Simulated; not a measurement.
Cubic perovskite CsPbF3, treated with PBEsol (plane waves, PAW).

Run with plane-wave cutoff 520 eV, 8×8×8 k mesh, Fermi–Dirac smearing 0.01 eV, scalar-relativistic PAW data made under PBE.

Cell (relaxed at this level):

```
CsPbF3
1.0
    4.81454     0.00000     0.00000
    0.00000     4.81454     0.00000
    0.00000     0.00000     4.81454
Cs Pb F
1 1 3
Direct
  0.00000   0.00000   0.00000
  0.50000   0.50000   0.50000
  0.50000   0.00000   0.50000
  0.00000   0.50000   0.50000
  0.50000   0.50000   0.00000
```

**Question.** Predict the bulk modulus B0, band gap, direct gap at Γ and pressure derivative B′ of the bulk modulus.

**Answer.** 
bulk modulus B0: 44.5 GPa
band gap: 2.62 eV
direct gap at Γ: 7.96 eV
pressure derivative B′ of the bulk modulus: 4.9

Spin–orbit coupling is not included; with these elements it can move the gap by several tenths of an eV or more.

The computed numbers hold no vibrational or temperature effects.

It cost roughly 110 core-seconds of CPU time.
